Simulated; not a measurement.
## CdS (F-43m): band-edge transport data

Given:

```xyz
2
Lattice="0.0000 2.9633 2.9633 2.9633 0.0000 2.9633 2.9633 2.9633 0.0000" Properties=species:S:1:pos:R:3 pbc="T T T"
Cd     0.0000     0.0000     0.0000
S      1.4817     1.4817     1.4817
```

All values below come from PBE, rigid bands (plane waves, PAW, scalar-relativistic). Condition of this run: functional PBE, cell relaxed with it. How the cell was made: cell and atoms relaxed with PBE.

- band gap: 1.04 eV
- electron conductivity mass (300 K, dilute): 0.133 mₑ
- hole conductivity mass (300 K, dilute): 0.92 mₑ
- effective density of states N_c (300 K): 1.2e18 cm⁻³
- effective density of states N_v (300 K): 1.0e20 cm⁻³
- density-of-states mass, electrons: 0.130 mₑ
- density-of-states mass, holes: 2.5 mₑ
- Seebeck coefficient, n-type 1e19 cm⁻³, 300 K: -82 μV/K
- best n-type power factor at 300 K for τ = 10 fs (best axis; densities from 1e16 to 1e21 cm⁻³ tried, whether or not they can be reached): 1.36 μW/(cm·K²) at 3e18 cm⁻³
- Seebeck coefficient, p-type 1e19 cm⁻³, 300 K: 410 μV/K
- best p-type power factor at 300 K for τ = 10 fs (best axis; densities from 1e16 to 1e21 cm⁻³ tried, whether or not they can be reached): 17.3 μW/(cm·K²) at 3e20 cm⁻³

Rigid bands; masses and Seebeck coefficients take one relaxation time τ for all states and one kind of carrier; polarons and phonon drag are left out. Spin-orbit coupling is left out; where it splits the top of the valence band, N_v and the p-type Seebeck coefficient come out somewhat high without it.

CdS (F-43m) is not the form stable at room temperature and pressure; it is a metastable, high-pressure, high- or low-temperature or hypothetical form.
